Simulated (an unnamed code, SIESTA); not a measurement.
Code comparison for LaZnSbO (P4/nmm, 8 atoms in the cell)

Self-consistent single point.

```xyz
8
Lattice="4.2684 0.0000 0.0000 0.0000 4.2684 0.0000 0.0000 0.0000 9.7164" Properties=species:S:1:pos:R:3 pbc="T T T"
La     0.0000     2.1342     8.5571
La     2.1342     0.0000     1.1593
Zn     0.0000     0.0000     4.8582
Zn     2.1342     2.1342     4.8582
Sb     2.1342     0.0000     6.6086
Sb     0.0000     2.1342     3.1078
O      2.1342     2.1342     0.0000
O      0.0000     0.0000     0.0000
```

Shared settings, as the unnamed code writes them: kpoints.mp_grid.grid = 5 5 3; magnetization.spin_orbit = true; scf.occupations.method = gaussian; scf.occupations.width = 0.2 eV. Potentials and cutoffs stand in the table.

```tsv
code	model	pressure (GPa)	largest force (eV/Å)	cutoff
SIESTA	GGA PBEsol with spin-orbit coupling, numerical atomic orbitals DZP, PseudoDojo PBEsol fully relativistic norm-conserving potentials (rewritten from UPF to PSML)	–	0.463	grid 400 Ry
unnamed code	PBEsol with spin-orbit coupling, PAW files made with PBE	-4.86	0.360	default
```

Size of the force on each atom (eV/Å): Sizes of forces hide their directions.

```
code      La1    La2    Zn3    Zn4    Sb5    Sb6     O7     O8
------  -----  -----  -----  -----  -----  -----  -----  -----
SIESTA  0.463  0.463  0.000  0.000  0.014  0.014  0.000  0.000
unnamed  0.360  0.360  0.000  0.000  0.268  0.268  0.000  0.000
```

A dash marks a value that a program does not give, or that is left out as unsure. The pressure from the unnamed code is without the Pulay correction for its finite cutoff; with it, the pressure is -4.73 GPa.

The sizes of the largest force differ by 0.103 eV/Å, but this hides a disagreement in sign: along c, the force on La1 is -0.463 eV/Å in SIESTA and +0.360 eV/Å in the unnamed code. The two programs push the La atoms in opposite directions.

SIESTA uses small atom-centred bases, whose incompleteness enters pressures, forces and empty levels differently from a plane-wave cutoff.

The starting cell comes from a database of computed structures (which also holds hypothetical and non-ambient phases and stackings), without a prior relaxation at this level. Its lattice was rescaled by a random factor within 2.5 % of one.

Left out of this page: Elk (with a known weakness of the program).

Keys are those of the unnamed code.
